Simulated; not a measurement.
**HgF2: band gap against strain**

HgF2 (fluorite, Fm-3m, 14.160 Å³/atom and stress up to 0.01 GPa in the relaxed cell) under an equal strain ε in the (001) plane with the normal axis free, as in a coherent film. PBEsol in a plane-wave DFT program (PAW, default set), 420 eV, 10×10×10 Γ-centred mesh, Fermi-Dirac smearing 0.05 eV; ions are relaxed, or left where forces stay under 0.02 eV/Å, within the symmetry of each cell. Gaps are the smallest over the k-mesh and a band path, without spin-orbit coupling; in all rows the valence edge lies at Γ and the conduction edge at Γ.

Here s stands for strain and Eg for gap.

```csv
strain (%),gap (eV)
0.00,0.799
0.50,0.792
1.00,0.784
1.50,0.776
3.00,?
```

**Question.** Fit Eg against s with a straight line, and predict the withheld value at s = 3.00.

**Answer.** Means: s 0.75000, Eg 0.7877. About the means, the sum of products is -0.019250 and the sum of squares of s is 1.2500; the slope is their ratio. Least squares gives Eg = 0.7993 - 0.01540·s. Residuals (row less fit): -0.0003, 0.0004, 0.0001, -0.0002; standard error 0.0004 (degrees of freedom: 2). Over these rows the gap moves by -1.54 ± 0.03 eV per unit strain. At the withheld row, Eg = 0.7993 - 0.01540 × 3.0 = 0.7531 eV. The calculation gives 0.747 eV, 0.0061 eV below the prediction (11.7 % of the range of Eg in the table). The row lies outside the fitted rows, so this is an extrapolation. The scatter of the fitted rows lies at the last printed digit.

A polynomial of degree 2 through the 6 other runs of the series gives 0.747 there, so most of the miss is curvature that the fit leaves out. With Pb, Bi, Tl or Hg spin-orbit coupling changes such a gap by tenths of an eV to over 1 eV. The start is a measured cell from the literature; how it stands against other phases or cation orders wasn't checked. Spin-orbit coupling is left out, which can shift this property for HgF2. Rows are the converged runs of the series near zero and its far end, less any whose ions stayed unrelaxed beside relaxed ones; series whose fitted rows scatter by over a few per cent of the range, as at a crossing or softening among them, aren't shown in this form. Most that stay on the fit to the last digits aren't either.
